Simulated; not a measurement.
This concerns the formation energy of SiO (Pnma) from the elements. Reaction: Si (diamond) + 1/2 O2 (gas) → SiO (Pnma). A negative value means that the right-hand side lies lower. The value is per atom of the solid.

SiO (Pnma), 8 atoms in the cell; this is a structure built by hand that this text hasn't matched to a measured one; metallic (partly filled levels) with PBE, k-point mesh 12×10×4 on the run's own vectors.
```yaml
crystal:
  lattice:
    - [0.00000, 2.59629, 0.00000]
    - [0.00000, 0.00000, 4.50965]
    - [8.03424, 0.00000, 0.00000]
  atoms:
    - { symbol: Si, position: [0.25000, 0.55081, 0.87627] }
    - { symbol: Si, position: [0.75000, 0.44919, 0.12373] }
    - { symbol: Si, position: [0.75000, 0.05081, 0.62373] }
    - { symbol: Si, position: [0.25000, 0.94919, 0.37627] }
    - { symbol: O, position: [0.25000, 0.86761, 0.73763] }
    - { symbol: O, position: [0.75000, 0.13239, 0.26237] }
    - { symbol: O, position: [0.75000, 0.36761, 0.76237] }
    - { symbol: O, position: [0.25000, 0.63239, 0.23763] }
```

Si (diamond, Fd-3m), 2 atoms in the cell, k-point mesh 10×10×10 on the run's own vectors. Conventional cell: a = b = c = 5.421 Å, α = β = γ = 90.00°.

An isolated O2 molecule (triplet) in a box of 11 × 11 × 13 Å.

All numbers come from an electronic-structure code, plane waves with PAW, the program's default PAW set, cutoff 420 eV, 500 eV for r2SCAN. The structures are at rest with PBE+D3(BJ); other levels are single points on them. HSE06 runs on coarser k-point meshes, mended by the PBE difference between the two meshes. Neutral cells; Fermi-Dirac smearing of at most 0.05 eV in the solids, energies taken to zero width. The lattices are those relaxed with PBE+D3(BJ), so at other levels the solids can be strained, which adds to the spread. A dispersion term (D3(BJ), or D4 for r2SCAN) was computed beside these levels and is taken off wherever the name lacks it. Nuclei at rest; no vibrational terms. Cells are local rest points, mostly with their start's symmetry.

Task: Give the value at the level PBE.

Result: -1.37 eV/atom, for Si (diamond) + 1/2 O2 (gas) → SiO (Pnma).

Task: What do the other levels give, and how wide is the spread?

Result: 
| Level | value (eV/atom) | less PBE |
|---|---|---|
| r2SCAN | -1.50 | -0.13 |
| r2SCAN+D4 | -1.54 | -0.17 |
| HSE06 | -1.40 | -0.03 |

The levels span 0.17 eV/atom, from r2SCAN+D4 (-1.54) to PBE (-1.37).
